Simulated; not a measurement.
**Hypothetical fluorite HfSi2: pressure series**

Take HfSi2 in the fluorite structure (space group Fm-3m, No. 225; a hypothetical phase, not in the database extracts checked) as the base.

```
CELL_PARAMETERS angstrom
      0.00000     3.09152     3.09152
      3.09152     0.00000     3.09152
      3.09152     3.09152     0.00000
ATOMIC_POSITIONS crystal
  Hf 0.00000 0.00000 0.00000
  Si 0.25000 0.25000 0.25000
  Si 0.75000 0.75000 0.75000
```

Cell and atoms are relaxed at each pressure.

Calculations: PBEsol (plane waves to 420 eV, PAW, no spin-orbit coupling), earlier PAW set.

Notes on the quantities. enthalpy: H = E + PV relative to the base's energy.

```csv
case,enthalpy,density,shortest interatomic distance
base,–,6.59 g/cm³,2.677 Å
pressure −2 GPa,-0.25 eV/atom,6.44 g/cm³,2.698 Å
pressure −1 GPa,-0.12 eV/atom,6.52 g/cm³,2.688 Å
pressure 3 GPa,+0.36 eV/atom,6.81 g/cm³,2.649 Å
pressure 7 GPa,+0.83 eV/atom,7.07 g/cm³,2.616 Å
pressure 15 GPa,+1.72 eV/atom,7.54 g/cm³,2.561 Å
pressure 30 GPa,+3.26 eV/atom,8.25 g/cm³,2.484 Å
pressure 50 GPa,+5.13 eV/atom,9.05 g/cm³,2.409 Å
pressure 75 GPa,+7.27 eV/atom,[?],[?]
pressure 100 GPa,+9.25 eV/atom,10.58 g/cm³,2.287 Å
```

Q: What belongs in the blanks?

A: 
- pressure 75 GPa, density: 9.88 g/cm³
- pressure 75 GPa, shortest interatomic distance: 2.340 Å

Load acts through the strain it causes; cell and atoms are relaxed under it. Stability against distortions was not tested. Competing high-pressure phases were not computed. All final runs are without spin polarisation. HfSi2 has a high density of states at the Fermi level and may be magnetic at this level.

The program is a quantum-chemistry and plane-wave code.
